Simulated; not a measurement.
# Si on the 1x1 (110) surface of bcc Mo, one in a 2x2 cell, started at the site 'bridge Mo-Mo (span 3.2 Å)'

Method: PBE (plane waves to 420 eV, PAW).

Slab: 17 atoms, 6.5 Å thick at the start under the adsorbate (thin: gaps and levels are the slab's own); k 6x6x1, smearing 0.1 eV, dipole-corrected; 8 atoms held, the rest relaxed; symmetry of the start imposed; no spin, no spin-orbit, no U, no dispersion correction. At the end it is bonded to 4 Mo. In PBE it is, or lies within 0.03 eV of, the lowest of the starts that converged.

The adsorption energy against bulk silicon (per atom, not a free atom) is -0.88 eV, the work function of the top face comes out as 4.93 eV and the change of the work function is 0.34 eV. The change of the step from the bottom to the top vacuum level, against the clean slab comes out as 0.40 eV and the energy released by relaxation is 0.72 eV. The height of the binding atom over the mean of the host atoms within 0.3 Å of the top one is 1.762 Å and the nearest host atoms of the binding atom comes out as Mo at 2.44 Å, Mo at 2.44 Å, Mo at 2.79 Å. The largest move of a host atom is 0.08 Å and the cost is around 5 core-minutes (rough).

A negative adsorption energy means that the adsorbate is more stable on the surface than in its reference.
